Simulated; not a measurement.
Several settings converged on LaCoSi2 (Cmcm, 8 atoms in the cell)

```
CELL_PARAMETERS angstrom
      2.12634    -8.31888     0.00000
      2.12634     8.31888     0.00000
      0.00000     0.00000     4.10450
ATOMIC_POSITIONS crystal
  La 0.60858 0.39142 0.75000
  La 0.39142 0.60858 0.25000
  Co 0.81844 0.18156 0.75000
  Co 0.18156 0.81844 0.25000
  Si 0.95629 0.04371 0.75000
  Si 0.04371 0.95629 0.25000
  Si 0.24957 0.75043 0.75000
  Si 0.75043 0.24957 0.25000
```

Base method: LDA (PW92), default PAW files made with PBE (plane waves).

Base settings: basis.ecutwfc = 420 eV; kpoints.mp_grid.grid = 6 6 6; hamiltonian.xc = lda; hamiltonian.pseudopotentials = {kind: paw} (the program's default PAW files); scf.occupations.method = gaussian; scf.occupations.width = 0.1 eV.

Core times come from one kind of shared machine, to one figure; runs under 30 s give none.

**Zone-centre phonons against the cutoff**

In this ladder: phonons.method = dfpt.

The mesh stays at the base's, so the ladder's end is converged at best in this setting alone.

Frequencies are those of the unrelaxed cell, without the LO-TO term of polar crystals.

Only quantities that move along the ladder and can be compared are tabulated.

| basis.ecutwfc | highest zone-centre frequency (cm⁻¹) | lowest optical frequency (cm⁻¹) | core time / last (rough) |
|---|---|---|---|
| 210 eV | 374.1 | 42.5 | 0.5 |
| 295 eV | 350.0 | 78.4 | 0.6 |
| 355 eV | 356.7 | 72.8 | 0.9 |
| 420 eV | 356.6 | 73.5 | 1 |

Coarsest basis.ecutwfc that holds the lowest optical frequency within 2 cm⁻¹ of the last step, with all finer ones: 355 eV; the step before is off by 4.9 cm⁻¹.

Coarsest basis.ecutwfc that holds the highest zone-centre frequency within 1 cm⁻¹ of the last step, with all finer ones: 355 eV; the step before is off by 6.6 cm⁻¹.

**Zone-centre phonons against the mesh**

In this ladder: phonons.method = dfpt.

Frequencies are those of the unrelaxed cell, without the LO-TO term of polar crystals.

Only quantities that move along the ladder and can be compared are tabulated.

```tsv
kpoints.mp_grid.grid	highest zone-centre frequency (cm⁻¹)	lowest optical frequency (cm⁻¹)	core time / last (rough)
2 2 2	336.9	20.5	0.2
3 3 3	331.9	28.6	0.4
4 4 4	348.3	80.7	0.8
5 5 5	352.1	69.4	1
```

Coarsest kpoints.mp_grid.grid that holds the highest zone-centre frequency within 10 cm⁻¹ of the last step, with all finer ones: 4 4 4; the step before is off by 20 cm⁻¹.

Coarsest kpoints.mp_grid.grid that holds the lowest optical frequency within 10 cm⁻¹: not settled: the last two steps still differ by 11 cm⁻¹, over half the tolerance, so the ladder does not show it.

On the base run: the starting cell comes from a database of computed structures (which also holds hypothetical and non-ambient phases and stackings), without a prior relaxation at this level. Its lattice was rescaled by up to half a per cent. Spin polarisation is off. In the base run, with a pressure of about -7 GPa the cell is away from its equilibrium volume at this level.

Keys are those of the program.
